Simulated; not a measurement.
A (0001) superlattice of 6 layers of MgO and 6 of ZnO (both in the wurtzite type), in-plane lattice that of GaN strained by -2 %; the cell holds Mg6O12Zn6 (MgO held in this type, which need not be the stable form). The layers are 16.1 Å (MgO) and 16.4 Å (ZnO) thick, and the averaged potential energy of an electron has a slope of +2.7 MV/cm × e in MgO.

The numbers are results of PBE (plane waves to 420 eV, PAW), not measurements. Scalar-relativistic, without spin–orbit coupling. Its k-point mesh 9×9×1, Fermi–Dirac width 0.01 eV.

**Question.** What slope does periodicity ask of ZnO, and what drop builds up across MgO?

**Answer.** The potential must return over a period, so the slope in ZnO is −(+2.7) × 16.1 / 16.4 = -2.6 MV/cm × e if the steps at the two interfaces cancel; the supercell shows -2.6. The drop across MgO is 0.43 eV.
